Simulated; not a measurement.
This concerns the energy of the reaction as written. Reaction: 4 Se (P3₁21) + 4 Sn (white tin) → cell A. Negative: the products are lower in energy.

Cell A: a slab of composition Sn4Se4, 8 atoms, square cell of 4.40 Å (19.4 Å²), symmetry P2₁/m within 0.02 Å, 8.6 Å thick under 16 Å of vacuum, in-plane vectors held at the given values, so it may be strained; planes from bottom to top: SnSe × 4; a model cell; spin state with PBE: run without spin, k-point mesh 7×7×1.
```xyz
8
Lattice="4.4042 0.0000 0.0000 0.0000 4.4042 0.0000 0.0000 0.0000 25.0220" Properties=species:S:1:pos:R:3 pbc="T T T"
Sn     3.6888     2.0534     8.2318
Sn     1.4797     4.2567    11.1208
Se     4.0386     2.0550    10.9293
Se     1.8260     4.2566     8.4042
Sn     2.2663     2.0579    13.9008
Sn     0.0557    -0.1464    16.7903
Se     1.9184     2.0584    16.6180
Se    -0.2930    -0.1430    14.0928
```

Reference: Se (P3₁21), 3 atoms in the cell, k-point mesh 12×12×8 on the run's own vectors. Conventional cell: a = b = 4.066 Å, c = 5.130 Å, α = β = 90.00°, γ = 120.00°.

Reference: Sn (white tin, I4₁/amd), 2 atoms in the cell, k-point mesh 22×22×22 on the run's own vectors. Conventional cell: a = 5.8627 Å, b = 5.8627 Å, c = 3.1682 Å, α = 90.00°, β = 90.00°, γ = 90.00°.

Computed with an electronic-structure code (plane waves, PAW), its PAW set soft_1, cutoff 420 eV, 500 eV for r2SCAN. The structures are at rest with PBE+D3(BJ), within the held lattices; other levels are single points on them. HSE06 runs on coarser k-point meshes, mended by the PBE difference between the two meshes. Some cells are metallic or hold partly filled levels, where a hybrid on a coarse mesh is less sure. Neutral cells; Fermi-Dirac smearing of at most 0.10 eV in the solids, energies taken to zero width. The lattices are those relaxed with PBE+D3(BJ) or held as stated, so at other levels the solids can be strained, which adds to the spread. A dispersion term (D3(BJ), or D4 for r2SCAN) was computed beside these levels and is taken off wherever the name lacks it. Space groups of crystals are read within 0.01 Å. No zero-point or thermal terms. No structure search was made; lower ones may exist. Spin-orbit coupling is left out. No correction for cell size. Cell A has symmetry P2₁/m within 0.02 Å and got no random move, so less symmetric positions, which may lie lower, weren't tried.

**Question.** Give the value at the level PBE.

**Answer.** -3.57 eV, for 4 Se (P3₁21) + 4 Sn (white tin) → cell A.

**Question.** List the value at the remaining levels and say how far they part.

**Answer.** 
```
Functional  value (eV)  less PBE
----------  ----------  --------
PBE+D3(BJ)       -2.92      0.65
r2SCAN           -3.85     -0.28
r2SCAN+D4        -3.61     -0.04
HSE06            -3.87     -0.30
```

The levels shown span 0.95 eV, from HSE06 (-3.87) to PBE+D3(BJ) (-2.92).

The program is a first-principles code.
